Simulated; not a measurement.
Consider CsSnI$_{3}$ in the cubic perovskite structure (space group Pm-3m, No. 221; a = 6.271 Å).

(Cell as relaxed with PBE.)

Levels (PAW): PBE (420 eV, spin-orbit coupling left out); PBEsol (420 eV, without spin-orbit coupling).

Each level relaxes its own structure.

| base | PBE | PBEsol |
|---|---|---|
| volume per atom | 49.33 Å³ | 46.08 Å³ |
| lattice parameter a | 6.271 Å | 6.130 Å |
| band gap | 0.45 eV | 0.10 eV |

It is then changed as follows: Mo replaces 50.0 % of the Sn, ordered in a cell of 10 atoms (starting symmetry P4/mmm) and fully relaxed.

```csv
quantity,PBE,PBEsol
largest site moment,2.90 μB,[?]
magnetic state,ferromagnetic,[?]
deviation of the volume from the linear (Vegard-type) interpolation,-0.1 %,[?]
```

Given the PBE results, estimate those of PBEsol.


- largest site moment, PBEsol: 2.76 μB
- magnetic state, PBEsol: ferromagnetic
- deviation of the volume from the linear (Vegard-type) interpolation, PBEsol: -0.2 %

PBE's largest site moment lies 0.14 μB above PBEsol's; the two agree on the magnetic state. Neither level is exact; PBEsol is the comparison here, not a measurement.

The magnetic state is the one reached from the starting moments; the real material's order can differ, and small cells can't hold many antiferromagnetic ones. Each cell is one ordered arrangement of few atoms, which overstates ordering effects compared with a random alloy. Spin-orbit coupling, missing from the scalar runs, can matter with I. Stability against distortions was not tested. Many cubic perovskites are stable only at high temperature; tilts and polar distortions were not tested. The zero or small gap of CsSnI3 can change with the level of theory.
